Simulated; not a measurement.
Structure of amorphous Zr20O41K2 (periodic cell):

```xyz
63
Lattice="9.1522 -0.0838 0.0844 -0.0838 9.4596 -0.0840 0.0844 -0.0840 9.3753" Properties=species:S:1:pos:R:3 pbc="T T T"
Zr     3.9639     4.3532     2.4388
Zr     6.3909     1.3460     1.9176
Zr     8.3013     8.4138     0.7039
Zr     7.6951     2.1511     7.9325
Zr     1.5303     2.7117     6.0152
Zr     4.9484     4.5580     8.0119
Zr     6.5072     3.2779     4.6875
Zr     0.3280     4.3288     3.3581
Zr     1.7250     7.5926     2.7372
Zr     4.1752     1.4785     7.6798
Zr     6.1123     7.9274     6.8579
Zr     4.2201     0.0499     4.5560
Zr     0.1643     8.6165     6.3496
Zr     7.0970     5.0400     1.2707
Zr     7.4555     7.2642     3.8646
Zr     0.2329     0.8672     3.5060
Zr     5.0988     7.5924     1.0091
Zr     2.6207     7.7438     8.2533
Zr     3.0557     0.8274     1.3671
Zr     3.2439     5.8797     5.5341
O      1.2465     2.6521     3.9024
O      2.9887     5.8445     7.6429
O      2.4475     0.2139     3.3936
O      7.8871     7.1478     6.0110
O      8.8636     4.2226     1.5591
O      7.0389     6.7184     0.0069
O      2.0321     5.4524     2.7265
O      8.0384     3.2238     5.9139
O      0.4870     7.9334     8.3881
O      4.7993     1.6375     0.2775
O      6.8632     4.0044     8.8152
O      5.7663     2.6852     6.9409
O      2.8806     7.7710     1.0346
O      3.2980     7.3505     4.1023
O      3.0701     1.4343     5.7994
O      7.6035    -0.0027     7.4375
O      3.3334     3.3406     7.5665
O      7.7892     1.6605     0.4940
O      4.7174     7.6871     8.4098
O      2.0787     7.8900     6.3109
O      0.2692     8.2151     4.1787
O      7.9078     2.3135     3.3849
O      6.0241     6.5026     2.4788
O      2.9543     2.7871     1.8374
O      6.4006     9.0420     0.5671
O      5.8894     3.5604     2.2859
O      4.3738     4.4717     4.4304
O      0.4924     2.6953     7.7508
O      0.9040     0.0561     1.6077
O      5.4833     1.5787     4.1184
O      1.5581     4.7633     5.4155
O      7.7067     5.1322     3.9680
O      5.8697     8.1365     4.7674
O      4.5224     5.3036     0.6312
O      4.6993     9.3339     6.5053
O      5.3328     5.8405     6.5263
O      2.7185     0.3881     8.7251
O      4.6220     9.3623     2.2383
O      0.3592     0.9639     5.5924
O      7.5645     9.2228     2.7639
O      8.8515     6.9281     2.0562
K      1.6839     4.2729     0.0257
K      8.8097     5.2954     7.4236
```

These are PBE, scalar-relativistic without spin-orbit coupling (plane waves to 420 eV, PAW) values and carry that method's errors.

Preparation: random packing, a CHGNet melt and quench, and a DFT relaxation. O atoms were pushed apart under 1.9 Å during the dynamics, to hinder bonds among them. The hot cell started wider than the set density and was brought back towards it in steps. It is the lowest in DFT energy of 2 quenches. It is a model cell: composition and starting density were chosen by hand, and all elements were melted together. No dispersion term was used. Its density started from a set value of 5.07 and ended at 5.24 g/cm³. The simulated quench (nominally 380 K/ps over its main leg) is rapid and tends to freeze in more defects than a deposited or slowly cooled glass has. One small periodic cell is one sample of the glass; other quenches scatter about these values. Volume and shape were free in the relaxation.

Neighbours within Zr-Zr 3.41 Å, Zr-O 2.84 Å, Zr-K 3.94 Å, O-O 1.58 Å, O-K 3.23 Å, K-K 4.47 Å count as bonded. Two cations that share two anions don't count as bonded, nor two that share one unless they lie closer than Zr-Zr 3.32 Å, Zr-K 3.83 Å, K-K 4.34 Å.

Question: Give the coordination numbers, mean bond lengths and angles.

Answer: 
```
Quantity                                                                                                                Result
---------------------------------  -------------------------------------------------------------------------------------------
Mean coordination of Zr by anions  6.60 (1 with 5, 8 with 6, 9 with 7, 2 with 8); 1 close contacts or bonds to cations besides
Mean coordination of O                                                                   3.56 (19 with 3, 21 with 4, 1 with 5)
Mean coordination of K by anions                                 7.00 (2 with 7); 3 close contacts or bonds to cations besides
Mean Zr-O bond                                                                           2.189 Å (spread 0.167 Å, 132 counted)
Mean O-K bond                                                                             2.736 Å (spread 0.178 Å, 14 counted)
Mean K-K close contact                                                                     3.182 Å (spread 0.000 Å, 1 counted)
Bond angle at Zr                                                                                     mean 101.7°, spread 29.8°
Bond angle at O                                                                                      mean 110.0°, spread 17.6°
Bond angle at K                                                                                       mean 99.3°, spread 34.4°
```

Question: List the pairs of like atoms that count as bonded by the rules above.

Answer: K62-K63 (3.18 Å).
